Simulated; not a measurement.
## The (010) surface of MnP-type NiSi in its 1x1 cell (cut with top plane 2 Ni + 2 Si, bottom plane 2 Ni + 2 Si), outermost plane spacing 1.68 Å in the ideal cut

These are PBE (plane waves to 420 eV, PAW) values and carry that method's errors.

Model: 76-atom slab, Ni38Si38, 30.3 Å thick at the start, 7x7x1 mesh, Fermi-Dirac 0.1 eV, dipole correction, all atoms relaxed; start symmetry kept, larger cells not searched; no spin (magnetic order not tried), no spin-orbit, no U.

The surface energy (mean of both faces) comes out as 1.83 J/m² and the surface energy before relaxation comes out as 1.93 J/m². The work function of the top face is 4.77 eV, the energy released by relaxation is 0.34 eV and the cost is around 2.8 core-hours (rough).
